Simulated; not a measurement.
**How the smallest direct gap on the k points sampled of CaScO₂F (model structure, started from the SrVO2H type, P4/mmm, No. 123, 5 atoms in the cell) moves with the method**

No measured value is used here.

Unless a cell is named, each level is at its own relaxed cell (r²SCAN 13.19 Å³/atom).

Task: Put these levels in order of the smallest direct gap on the k points sampled that they give for CaScO₂F (model structure, started from the SrVO2H type, P4/mmm, No. 123, 5 atoms in the cell), smallest first: PBE0, dielectric-dependent PBEsol hybrid, r²SCAN.

Result: r²SCAN (3.88 eV), dielectric-dependent PBEsol hybrid (5.47 eV), PBE0 (5.57 eV)

At these levels the smallest gap is indirect and lower: PBE0 5.04, dielectric-dependent PBEsol hybrid 4.93, r²SCAN 3.43 eV. Computed values are for a static lattice.  The dielectric-dependent PBEsol hybrid took an exact-exchange fraction of 0.249 (1/ε∞ as computed). Values are at the PBEsol cell; r²SCAN at the level's own relaxed cell. Cutoffs and k meshes differ between the levels. The program's density-functional and Hartree–Fock values are scalar-relativistic unless marked +SOC, with PAW data made under PBE.

A model structure was made by putting elements into a prototype or built by hand; it is no filed structure, need not be a known phase, and can be a saddle point held by its symmetry.
